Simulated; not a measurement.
A geometry from early in the relaxation of H on the 1x1 (0001) surface of hcp Y, one in a 1x1 cell, started at the site 'bridge Y-Y (span 3.7 Å)'.

```
CELL_PARAMETERS angstrom
      3.65768     0.00000     0.00000
     -1.82884     3.16765     0.00000
      0.00000     0.00000    28.00000
ATOMIC_POSITIONS crystal
  Y  0.66667 0.33333 0.34940
  Y  0.33333 0.66667 0.44821
  Y  0.66667 0.33333 0.55179
  Y  0.33333 0.66667 0.65060
  H  0.33333 0.16667 0.69846
```

Set-up: 5 atoms, 8.4 Å thick at the start under the adsorbate (thin: gaps and levels are the slab's own); mesh 10x10x1; 0.1 eV smearing; dipole correction on; one frame; held to the start's symmetry, so lower structures may exist; no spin, no spin-orbit, no U, no dispersion correction.

Task: Which of the free atoms feel forces over three tenths of the largest in PBE, and what are they? Held atoms (counted from 1): 1, 2.

Result: 

| atom | Fx (eV/Å) | Fy | Fz |
|---|---|---|---|
| Y4 | 0.04 | 0.02 | 0.71 |
| H5 | -0.04 | -0.02 | -0.43 |
| Y3 | 0.00 | 0.00 | -0.32 |
